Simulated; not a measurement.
# ZrN, response to strain

The reference is ZrN in the rock salt structure (space group Fm-3m, No. 225; relaxed with 0.1 eV smearing).

```xyz
2
Lattice="0.0000 2.2978 2.2978 2.2978 0.0000 2.2978 2.2978 2.2978 0.0000" Properties=species:S:1:pos:R:3 pbc="T T T"
N      0.0000     0.0000     0.0000
Zr     2.2978     2.2978     2.2978
```

Cartesian axes are those of the cell as printed.

Strains are applied to the cell and any free atomic positions relax; under biaxial strain the out-of-plane vector relaxes too.

Level of theory: PBE, no SOC, earlier PAW set.

Notes on the quantities. energy relative to the base: free energy F.

```json
[
 {"case": "base", "shortest interatomic distance": "2.298 Å", "energy relative to the base": "0 meV/atom", "space group": "Fm-3m (No. 225)"},
 {"case": "biaxial strain +0.84 %, plane normal [001], relaxed out of plane", "shortest interatomic distance": "2.290 Å", "energy relative to the base": "+3.1 meV/atom", "space group": "I4/mmm (No. 139)"},
 {"case": "isotropic strain −4.79 %", "shortest interatomic distance": "2.188 Å", "energy relative to the base": "+0.229 eV/atom", "space group": "Fm-3m (No. 225)"},
 {"case": "isotropic strain +1.47 %", "shortest interatomic distance": "2.332 Å", "energy relative to the base": "+17 meV/atom", "space group": "Fm-3m (No. 225)"},
 {"case": "isotropic strain +2.01 %", "shortest interatomic distance": "2.344 Å", "energy relative to the base": "+32 meV/atom", "space group": "Fm-3m (No. 225)"},
 {"case": "uniaxial strain ε_xx = +0.51 %", "shortest interatomic distance": "2.298 Å", "energy relative to the base": "+0.5 meV/atom", "space group": "I4/mmm (No. 139)"},
 {"case": "uniaxial strain ε_yy = +2.16 %", "shortest interatomic distance": "2.298 Å", "energy relative to the base": "+8.5 meV/atom", "space group": "I4/mmm (No. 139)"},
 {"case": "uniaxial strain ε_zz = +4.32 %", "shortest interatomic distance": "2.298 Å", "energy relative to the base": "+31 meV/atom", "space group": "I4/mmm (No. 139)"},
 {"case": "tensor shear ε_xz = −0.67 %", "shortest interatomic distance": "2.298 Å", "energy relative to the base": "+0.8 meV/atom", "space group": "Immm (No. 71)"}
]
```

Stability against distortions was not tested. The final runs are not spin-polarised. An odd electron count without spin: ZrN.
